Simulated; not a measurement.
Structure of amorphous Mg15Al30O60 (periodic cell):

```xyz
105
Lattice="10.7349 -0.1507 -0.1049 -0.1507 10.5256 -0.2544 -0.1049 -0.2544 10.6728" Properties=species:S:1:pos:R:3 pbc="T T T"
Mg     5.5755     8.4798     1.5026
Mg     5.8277     4.4556     2.1745
Mg     3.8382     2.9686     8.5733
Mg     8.9559     7.3158     0.4250
Mg     8.6189     2.6762     2.5291
Mg     0.4956     8.3955     3.7041
Mg    10.5638     0.0203     1.8719
Mg     0.8901     7.1778     9.0108
Mg     1.8967     8.2047     0.9676
Mg     1.9429     0.5211     9.9221
Mg     4.7197     0.3028    10.1599
Mg     4.0344     3.5517     5.1027
Mg    10.5378     6.8631     6.1925
Mg     6.1659     4.1445     7.2825
Mg     1.3023     5.4000     4.0277
Al     3.5011     2.8904     1.0876
Al     7.4150     4.7133     4.9915
Al     9.9556     0.6245     4.8443
Al     0.5212     9.9843     6.6758
Al     7.0498     1.7293     5.1976
Al     2.8859     0.1348     2.1810
Al     5.8196     0.9666     2.4061
Al     4.7209     6.2772     5.1238
Al     7.3472     9.9191    -0.2813
Al     3.4863     0.3812     6.9813
Al     6.4067     0.2587     7.5293
Al     6.4853     7.3565     6.7790
Al     7.2415     2.3963     9.6200
Al    10.1657     9.2919     9.6524
Al     1.1617     5.2953     1.0115
Al     8.7135     8.9773     7.3794
Al     8.5848     5.7209     7.9391
Al     0.6977     4.2880     8.5225
Al     1.1514     2.7176     3.1697
Al     9.2403     5.9028     2.8677
Al     8.1563     9.1334     2.7115
Al     3.8306     6.0610     0.2126
Al     6.2456     6.1821     9.8347
Al     9.1888     4.1159    10.4718
Al     3.5080     5.8968     7.7631
Al     2.7794     7.9869     6.0317
Al     3.4510     6.8037     3.0459
Al     1.5142     2.4217     6.2233
Al     4.9598     9.6112     4.2916
Al     8.9685     2.7069     7.0643
O      8.2879     4.4228     6.5764
O     -0.0616     8.8773     8.0985
O      6.6993     6.0585     8.0311
O      3.3526     1.8907    10.1545
O      8.0542     4.5910     3.3334
O      9.4768    10.1724     6.2769
O      0.9893     8.5505     5.6413
O      1.8477     3.4012     4.7344
O      0.9003     0.8824     5.5944
O      3.0591     4.5838     0.9706
O      9.6043     9.6657     3.5872
O      0.8424     4.2463     2.4658
O      8.6493     7.2392     6.8863
O     10.3703     1.6376     3.0875
O      0.3290     0.5911     0.0702
O      1.3672     9.6478     2.3806
O      2.4422     4.4058     8.2505
O      3.0091    10.1300     0.2383
O      8.5420     9.8996     1.1098
O      1.9937     6.5302    -0.1726
O      7.1630     1.6084     3.3542
O      5.9252     0.3588     5.6169
O      6.9022     9.0920     7.0655
O      6.5719     6.2462     5.2949
O      6.7945     8.0862    -0.1305
O      7.3566     1.7439     7.1234
O      4.7463     0.2687     8.1765
O      1.6707     6.7865     2.5301
O      5.0971     2.5753     1.8232
O      5.7882     3.2351     8.9615
O      2.7557     6.5365     4.8938
O      2.3985     1.8935     2.1752
O      5.7038     5.6204     0.6391
O      1.9807     0.1738     7.9380
O      6.2043     3.3780     5.2299
O      8.9224     2.0339     5.2962
O      8.3189     5.6180     9.7703
O      9.8793     5.5386     1.2193
O      5.9884    -0.0956     0.9691
O      4.4743     5.1978     3.5834
O      4.3640     0.1460     3.1957
O      6.9025     0.6165     9.5332
O      3.4628     9.6126     5.5288
O      0.2526     4.0764    10.2415
O      4.6355     7.8443     3.9333
O      6.4819     9.3996     3.1217
O      3.8997     7.4572     1.4052
O     10.4766     5.6151     7.9014
O      4.4263     6.1609     9.2727
O      3.2855     2.1515     6.6122
O      2.2278     7.1361     7.5330
O      8.7344     3.1279     8.8435
O      8.4991     9.2411     9.1448
O      8.1247     3.1903     0.5944
O      4.4011     4.8850     6.5062
O     10.3190     6.2401     4.2691
O      0.1722     3.0340     7.2938
O      0.0009     8.2714    -0.0046
O      8.4892     7.4247     2.3934
O      4.6360     7.3932     6.6128
```

All values below come from PBE, scalar-relativistic without spin-orbit coupling (plane waves to 420 eV, PAW).

Preparation: random packing, a CHGNet melt and quench, and a DFT relaxation. O atoms were pushed apart under 1.9 Å during the dynamics, to hinder bonds among them. The hot cell started wider than the set density and was brought back towards it in steps. It is the lowest in DFT energy of 4 quenches. It is a model cell: composition and starting density were chosen by hand, and all elements were melted together. No dispersion term was used. A short ab initio anneal came between quench and relaxation. Its density started from a set value of 2.94 and ended at 2.94 g/cm³. The quench (nominally 160 K/ps over its main leg) was far faster than any real one, so the model tends to hold more defects than a real film. One small periodic cell is one sample of the glass; other quenches scatter about these values. The volume was held where the preparation left it and the shape relaxed, at a PBE pressure of -1.9 GPa (tension). Stress components on the final sampling reach 1.9 GPa.

Neighbours within Mg-Mg 3.19 Å, Mg-Al 2.93 Å, Mg-O 2.46 Å, Al-Al 2.66 Å, Al-O 2.30 Å, O-O 1.58 Å count as bonded. Two cations that share two anions don't count as bonded, nor two that share one unless they lie closer than Mg-Mg 3.10 Å, Mg-Al 2.85 Å, Al-Al 2.59 Å.

Give the coordination numbers, mean bond lengths and angles.


| Quantity | Result |
|---|---|
| Mean coordination of Mg by anions | 4.60 (1 with 3, 5 with 4, 8 with 5, 1 with 6); 5 close contacts or bonds to cations besides |
| Mean coordination of Al by anions | 4.67 (12 with 4, 16 with 5, 2 with 6); 1 close contacts or bonds to cations besides |
| Mean coordination of O | 3.48 (32 with 3, 27 with 4, 1 with 5) |
| Mean Al-O bond | 1.862 Å (spread 0.093 Å, 140 counted) |
| Mean Mg-O bond | 2.093 Å (spread 0.104 Å, 69 counted) |
| Mean Mg-Mg close contact | 2.919 Å (spread 0.009 Å, 2 counted) |
| Bond angle at Mg | mean 104.4°, spread 27.6° |
| Bond angle at Al | mean 107.3°, spread 24.5° |
| Bond angle at O | mean 111.6°, spread 18.3° |

List the pairs of like atoms that count as bonded by the rules above.

Mg3-Mg14 (2.91 Å), Mg8-Mg13 (2.93 Å).
